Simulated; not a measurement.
Start from AlRu in the CsCl type structure (space group Pm-3m, No. 221; a = 3.005 Å; relaxed with 0.1 eV smearing). Axes: x, y, z lie along the cube axes.

Calculations: PBE, PAW, 420 eV (no spin-orbit coupling).

For the base:

```
Quantity            Value
---------------  --------
Pressure          0.0 GPa
Volume per atom  13.57 Å³
```

Modification: biaxial strain −2.50 %, plane normal [111], relaxed out of plane (Cartesian); in-plane vectors clamped, the third vector and the atoms free.

Q: Estimate the effect on the pressure and volume per atom.

A: The pressure (mean of the normal stresses, compression positive) goes from zero to 7.4 GPa; the volume per atom falls by 0.43 Å³, from 13.57 Å³ to 13.14 Å³.

Whether these cells are dynamically stable was not tested. The final runs are not spin-polarised.
